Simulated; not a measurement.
Share of the 300 K lattice thermal conductivity of TiC in the rock salt structure carried by phonons below a frequency (relaxation-time populations, PBEsol functional, plane-wave PAW; third-order constants from a 128-atom supercell out to 4.5 Å, harmonic mesh 8×8×8, k mesh 16×16×16, scattering mesh 21×21×21; their sum is 64 W/(m K)). These are populations in the relaxation-time approximation with three-phonon and isotope scattering only; the full solution with coherences gives 72 W/(m K) at 300 K. Unless called populations, κ holds the coherence term between modes besides the Boltzmann populations. This is the lattice part alone, without phonon-electron scattering, which would lower it where carriers are present.

```json
[
 {"ν (THz)": "1.6", "share (%)": "4"},
 {"ν (THz)": "3.1", "share (%)": "17"},
 {"ν (THz)": "4.6", "share (%)": "26"},
 {"ν (THz)": "6.1", "share (%)": "45"},
 {"ν (THz)": "7.6", "share (%)": "69"},
 {"ν (THz)": "9.1", "share (%)": "81"},
 {"ν (THz)": "10.6", "share (%)": "88"},
 {"ν (THz)": "12.1", "share (%)": "92"},
 {"ν (THz)": "13.6", "share (%)": "93"},
 {"ν (THz)": "15.1", "share (%)": "93"},
 {"ν (THz)": "16.6", "share (%)": "94"},
 {"ν (THz)": "18.1", "share (%)": "97"},
 {"ν (THz)": "19.6", "share (%)": "99"},
 {"ν (THz)": "21.1", "share (%)": "100"}
]
```

Question: Below which frequency is half of the heat carried, and what fraction of the spectrum's width is that?

Answer: About 6.3 THz, which is 29 % of the highest frequency, 22.0 THz.

The PAW data sets were generated under PBE and serve the other functionals too.
